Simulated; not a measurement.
A self-consistent single point of ZnInGaO4 (P1, 7 atoms in the cell) with the unnamed code.

Computed with PBE, PAW files (plane waves; the unnamed code).

The change in words: atoms moved at random. Reference geometry:
```yaml
crystal:
  lattice:
    - [1.67814, 0.96888, 8.85163]
    - [-1.67814, 0.96888, 8.85163]
    - [0.00000, -1.93775, 8.85163]
  atoms:
    - { symbol: In, position: [0.00000, 0.00000, 0.00000] }
    - { symbol: Ga, position: [0.78290, 0.78290, 0.78290] }
    - { symbol: Zn, position: [0.21710, 0.21710, 0.21710] }
    - { symbol: O, position: [0.87180, 0.87180, 0.87180] }
    - { symbol: O, position: [0.12820, 0.12820, 0.12820] }
    - { symbol: O, position: [0.70720, 0.70720, 0.70720] }
    - { symbol: O, position: [0.29280, 0.29280, 0.29280] }
```

Reference input (self-consistent single point, DFT, PBE, plane waves, PAW files): kpoints.mp_grid.grid = 7 7 7; hamiltonian.xc = pbe; hamiltonian.pseudopotentials = {kind: paw} (the program's default PAW files); scf.occupations.method = fermi_dirac; scf.occupations.width = 0.1 eV. This run's input differs from it in these lines:

Unnamed-code input:
```diff
@@ -7,9 +7,9 @@
   atoms:
-    - { symbol: In, position: [0.00000000, 0.00000000, 0.00000000] }
-    - { symbol: Ga, position: [0.78290000, 0.78290000, 0.78290000] }
-    - { symbol: Zn, position: [0.21710000, 0.21710000, 0.21710000] }
-    - { symbol: O, position: [0.87180000, 0.87180000, 0.87180000] }
-    - { symbol: O, position: [0.12820000, 0.12820000, 0.12820000] }
-    - { symbol: O, position: [0.70720000, 0.70720000, 0.70720000] }
-    - { symbol: O, position: [0.29280000, 0.29280000, 0.29280000] }
+    - { symbol: In, position: [-0.01180500, -0.00474100, 0.01746400] }
+    - { symbol: Ga, position: [0.78817700, 0.79868600, 0.75841000] }
+    - { symbol: Zn, position: [0.23614400, 0.21158500, 0.20808400] }
+    - { symbol: O, position: [0.87863800, 0.85782100, 0.87835000] }
+    - { symbol: O, position: [0.11657100, 0.12331500, 0.14432800] }
+    - { symbol: O, position: [0.71659800, 0.71642300, 0.68897300] }
+    - { symbol: O, position: [0.27567600, 0.29691200, 0.30439200] }
 kpoints:
```

Output (repeated stretches shortened):

```
SCF iter   1: F=—  HF=-14972.107664 eV  |F-HF|=—  |Δ(HF+E_count)|=         —  Δρ=9.60e-2  dr2=5.41e0  ethr=3.10e-3  ⟨swp⟩=5.6  Hψ=26572  notcnv=0  defer=3
all-band conjugate gradients solve this SCF's bands
preconditioner: auto → Resta (q_TF=auto, 2.582 Å⁻¹)
SCF iter   2: F=—  HF=-14970.875079 eV  |F-HF|=—  |Δ(HF+E_count)|=    1.23e0  Δρ=3.77e-2  dr2=1.21e0  ethr=3.10e-3  ⟨swp⟩=2.1  Hψ=13439  notcnv=0  defer=341
   [... lines left out ...]
SCF iter  13: F=—  HF=-14970.506017 eV  |F-HF|=—  |Δ(HF+E_count)|=   7.42e-7  Δρ=2.00e-5  dr2=1.44e-6  ethr=6.33e-9  ⟨swp⟩=2.0  Hψ=9078  notcnv=0  defer=310
SCF iter  14: F=—  HF=-14970.506017 eV  |F-HF|=—  |Δ(HF+E_count)|=   3.11e-8  Δρ=8.19e-6  dr2=5.33e-7  ethr=2.32e-9  ⟨swp⟩=2.0  Hψ=8710  notcnv=0  defer=310
SCF iter  15: F=—  HF=-14970.506017 eV  |F-HF|=—  |Δ(HF+E_count)|=   3.87e-8  Δρ=7.67e-6  dr2=1.72e-7  ethr=8.60e-10  ⟨swp⟩=2.5  Hψ=10653  notcnv=0  defer=310
SCF iter  16: F=-14970.506017 eV  HF=-14970.506017 eV  |F-HF|=4.47e-8  |Δ(HF+E_count)|=   3.66e-8  Δρ=3.51e-6  dr2=5.06e-8  ethr=1.61e-10  ⟨swp⟩=10.4  Hψ=28535  notcnv=0
SCF 1 converged in 16 iterations: F = -14970.506017 eV  dr2 = 5.06e-8
Free energy (F): -14970.506017 eV
Internal energy: -14970.499017 eV  (E = F + TS)
E sigma→0 (E₀):  -14970.502517 eV
Entropy (-TS):   -0.007000 eV (-1.000 meV/atom)
Fermi energy:    8.900159 eV
--- Forces (eV/Å), atoms counted from 1 ---
  atom   1  In    -0.06361895     0.64361170    -1.67080766
  atom   2  Ga     0.09436865    -1.35044065     1.23003417
  atom   3  Zn    -0.05957802    -0.35412397    -0.24810681
  atom   4  O     -0.06754634     0.38905471    -1.35786958
  atom   5  O      0.02405595     1.37174987    -1.20930470
  atom   6  O     -0.07901965    -0.66748797     1.53370703
  atom   7  O      0.15133771    -0.03236035     1.72242575
--- Stress (GPa, compression-positive) ---
       -1.135440      -0.289117      -0.621734
       -0.289117       1.629911      -0.121815
       -0.621734      -0.121815      -1.573784
  P = ⅓ Tr σ = -0.3598 GPa (-3.598 kbar)
  The stress holds the Pulay correction. Without it, at fixed plane waves, as pw.x and ABINIT print it: P = -0.7543 GPa
```

The run converged in 16 iterations. Against the reference run the free energy rises by 23.3 meV/atom, the pressure goes from -1.26 to -0.36 GPa and the largest force goes from 1.736 to 1.829 eV/Å.

The starting cell was generated: these elements placed on a structure prototype, without a prior relaxation; it need not be a known phase or ordering of this composition. Its lattice was rescaled by a random factor within 2.5 % of one. For this run, on top of that: atoms moved at random. Forces in this geometry exceed 1 eV/Å. The unnamed code's pressure includes its estimate of the finite-basis (Pulay) stress. The run gives no clean gap (levels at the Fermi energy touch, overlap or are partly filled at this smearing), which alone does not show that the compound is a metal.
